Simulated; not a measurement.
# GeS₂ (P4₂/nmc, No. 137, 6 atoms in the cell; start mp-1071032): band gap by level of theory

No measured value is used here.

```json
[
 {"level (code)": "LDA", "value (eV)": "[?]"},
 {"level (code)": "PBEsol+SOC", "value (eV)": "0.95 (indirect)"},
 {"level (code)": "dielectric-dependent PBEsol hybrid", "value (eV)": "2.03 (indirect)"},
 {"level (code)": "HSE06+SOC", "value (eV)": "2.18 (indirect)"},
 {"level (code)": "PBE0", "value (eV)": "2.87 (indirect)"}
]
```

Problem. Fill in the missing entries.

Solution. 
- LDA, value (eV): 0.83 (indirect)

Computed values are for a static lattice. Spin–orbit coupling is included only where a level's name says +SOC; with heavier elements it mostly lowers gaps and can invert bands.  Values are at the PBE-D3(BJ) cell. Cutoffs and k meshes differ between the levels. The program's density-functional and Hartree–Fock values are scalar-relativistic unless marked +SOC, with PAW data made under PBE.

A start named mp-… is a Materials Project structure, which need not be a measured phase.
